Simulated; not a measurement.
The reference is AlP in the zinc blende structure (space group F-43m, No. 216; a = 5.479 Å). Axes: x, y, z lie along the cube axes.

All numbers come from r2SCAN, spin-orbit coupling left out.

The change: strain tensor (xx, yy, zz, yz, xz, xy) = (+0.85, +0.83, −1.17, +0.52, −0.42, −1.16) %, atoms relaxed at fixed cell.

### Question
What happens to the stress?

### Answer
The stress (xx, yy, zz, yz, xz, xy; compression positive) amounts to (-0.90, -0.89, 0.44, -0.70, 0.57, 1.50) GPa.

Whether these cells are dynamically stable was not tested.
